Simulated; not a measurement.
Results of PBE0 (PAW) for SbTeI (C2/m, No. 12; structure not from a measured cell).

Settings: plane-wave cutoff 460 eV, 6×6×4 k mesh (along the axes of the cell as run), Fermi–Dirac smearing 0.01 eV, scalar-relativistic PAW data made under PBE.

Cell (relaxed with PBEsol):

Space group C2/m (No. 12); a = 13.7656 Å, b = 4.2059 Å, c = 9.1630 Å, α = γ = 90.00°, β = 128.96°

```json
[
 {"atom": "Sb", "site": "4i", "symmetry": "m", "x": "0.1324", "y": "0.0000", "z": "0.7499"},
 {"atom": "Te", "site": "4i", "symmetry": "m", "x": "0.1748", "y": "0.0000", "z": "0.0967"},
 {"atom": "I", "site": "4i", "symmetry": "m", "x": "0.0802", "y": "0.5000", "z": "0.3662"}
]
```
(The calculation used a cell of 6 atoms; values per cell refer to that cell.)

Problem. What does this level give for the band gap, smallest direct gap on the k points sampled and direct gap at Γ?

Solution. 
- band gap: 1.75 eV
- smallest direct gap on the k points sampled: 2.17 eV
- direct gap at Γ: 3.05 eV

Note: cell and atoms aren't relaxed at this level (largest force component 0.25 eV/Å, pressure 0.9 GPa); this cell isn't known to be the ambient phase, and symmetry holds it in the calculation.

Spin–orbit coupling is not included; with these elements it can move the gap by several tenths of an eV or more.

The computed numbers hold no vibrational or temperature effects.

Cost on a shared machine: around 60 core-minutes (rough).
